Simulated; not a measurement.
Start from SiC in the zinc blende structure (space group F-43m, No. 216; a = 4.3797 Å). Axes: x, y, z lie along the cube axes.

All numbers come from plane-wave PAW DFT at the PBE level (unnamed code 420 eV), spin-orbit coupling left out, earlier PAW set.

For the base:

* **Shortest interatomic distance**: 1.896 Å
* **Valence-band top at Γ**: 0.00, 0.00, 0.00 eV

One thing is altered: strain tensor (xx, yy, zz, yz, xz, xy) = (−1.57, +0.90, −0.58, +0.34, −1.14, −0.42) %, atoms relaxed at fixed cell.

Problem. Predict the new stress, shortest interatomic distance and valence-band top at Γ.

Solution. The stress (xx, yy, zz, yz, xz, xy; compression positive) amounts to (5.78, -0.74, 3.43, -1.61, 5.73, 2.04) GPa; the shortest interatomic distance falls by 0.0168 Å to 1.880 Å; the valence-band top at Γ (three highest levels, from the VBM) becomes 0.00, -0.21, -0.31 eV (base: 0.00, 0.00, 0.00 eV).

The levels and masses belong to the bands next to the band gap. Whether these cells are dynamically stable was not tested.
